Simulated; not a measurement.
A structure of (CdO)6/(HfC)6 rock salt (001) superlattice on HfC off equilibrium:

```
CELL_PARAMETERS angstrom
      3.28933     0.00000     0.00000
      0.00000     3.28933     0.00000
      0.00000     0.00000    28.56685
ATOMIC_POSITIONS crystal
  Cd 0.00000 0.00000 0.00000
  O  0.50000 0.50000 0.00000
  Cd 0.50000 0.50000 0.08527
  O  0.00000 0.00000 0.08527
  Cd 0.00000 0.00000 0.17054
  O  0.50000 0.50000 0.17054
  Cd 0.50000 0.50000 0.25580
  O  0.00000 0.00000 0.25580
  Cd 0.00000 0.00000 0.34107
  O  0.50000 0.50000 0.34107
  Cd 0.50000 0.50000 0.42634
  O  0.00000 0.00000 0.42634
  Hf 0.00000 0.00000 0.50967
  C  0.50000 0.50000 0.50967
  Hf 0.50000 0.50000 0.59107
  C  0.00000 0.00000 0.59107
  Hf 0.00000 0.00000 0.67247
  C  0.50000 0.50000 0.67247
  Hf 0.50000 0.50000 0.75387
  C  0.00000 0.00000 0.75387
  Hf 0.00000 0.00000 0.83527
  C  0.50000 0.50000 0.83527
  Hf 0.50000 0.50000 0.91667
  C  0.00000 0.00000 0.91667
```

Computed with PBE (plane waves to 420 eV, PAW). No spin–orbit coupling. Its k-point mesh 11×11×2, Fermi–Dirac width 0.05 eV.

Q: What forces act on the atoms (eV/Å, in the order given), and what is the pressure?

A: 
```
atom     Fx     Fy      Fz
----  -----  -----  ------
Cd1   0.000  0.000   0.245
O2    0.000  0.000  -0.459
Cd3   0.000  0.000   0.184
O4    0.000  0.000  -0.197
Cd5   0.000  0.000   0.055
O6    0.000  0.000  -0.053
Cd7   0.000  0.000  -0.055
O8    0.000  0.000   0.053
Cd9   0.000  0.000  -0.184
O10   0.000  0.000   0.197
Cd11  0.000  0.000  -0.245
O12   0.000  0.000   0.459
Hf13  0.000  0.000  -0.426
C14   0.000  0.000   0.402
Hf15  0.000  0.000   0.168
C16   0.000  0.000  -0.267
Hf17  0.000  0.000   0.030
C18   0.000  0.000  -0.091
Hf19  0.000  0.000  -0.030
C20   0.000  0.000   0.091
Hf21  0.000  0.000  -0.168
C22   0.000  0.000   0.267
Hf23  0.000  0.000   0.426
C24   0.000  0.000  -0.402
```

Pressure: 2.43 GPa.
